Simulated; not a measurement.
Consider a 20-atom cell of Bi2(Te,Se)3 started in the tetradymite structure, site fractions Te 0.750, Se 0.250, short-range order -0.11 in the first shell of the mixed sites (0 is random, a negative value favours unlike neighbours), space group Cm at the end. Its relaxed cell:

```xyz
20
Lattice="8.6492 0.0000 0.0000 -4.3246 7.4859 -0.0049 0.0000 -2.5018 10.0067" Properties=species:S:1:pos:R:3 pbc="T T T"
Bi    -0.0329     2.4623     2.0853
Bi    -2.1623     6.2557     1.9967
Bi     4.3575     2.4623     2.0853
Bi     2.1623     6.2965     2.0082
Bi     0.0019     2.4320     7.9684
Bi     2.1623    -1.2099     7.8892
Bi     4.3227     2.4320     7.9684
Bi     6.4869    -1.1932     7.9174
Te     4.3303     5.0072     9.9175
Te     6.4869     3.7265     0.0157
Te     4.3189     0.0230    -0.0843
Te     2.1623     3.7132     0.0648
Se    -0.0078     0.0166     6.3984
Te    -2.1623     3.6833     6.2089
Se     4.3324     0.0166     6.3984
Te     2.1623     3.7230     6.2286
Te     0.0003     5.0368     3.7655
Te     2.1623     1.2039     3.8170
Te     4.3243     5.0368     3.7655
Se     6.4869     1.2186     3.5963
```

All three Se atoms of this randomly drawn cell sit in the outer layers of the quintuple layer, whereas in real Bi2Te2Se the Se prefers the middle layer; the mixing enthalpy belongs to this arrangement alone. It is taken against the end members in the tetradymite type, relaxed in the same cell and mesh.

The numbers are results of PBE+D3(BJ) (plane waves to 420 eV, PAW), not measurements. No spin–orbit coupling; with elements this heavy it can move edges by tenths of an eV. Its k-point mesh 3×3×3, Fermi–Dirac width 0.01 eV.

```json
[
 {"end member": "Bi2Te3", "weight": "0.750", "volume per atom (Å³)": "33.77", "PBE gap (eV)": "0.29"},
 {"end member": "Bi2Se3", "weight": "0.250", "volume per atom (Å³)": "28.20", "PBE gap (eV)": "0.18"}
]
```

Problem. Work out the alloy's volume and bond lengths from the relaxed cell above, and predict its mixing enthalpy and gap.

Solution. 
```
Item                                                                                                   Result
----------------------------------------------------------  -------------------------------------------------
volume per atom                                                                                      32.39 Å³
Bi–Te bonds                                                      3.169 Å on average, from 3.036 to 3.265 (39)
Bi–Se bonds                                                       2.893 Å on average, from 2.881 to 2.905 (9)
mixing enthalpy per site of the mixed sublattice                                                       25 meV
departure of the mean lattice parameter from Vegard's line  under 0.15 %, inside the noise of the relaxations
PBE gap over the mesh and listed points off it                                                        0.35 eV
```
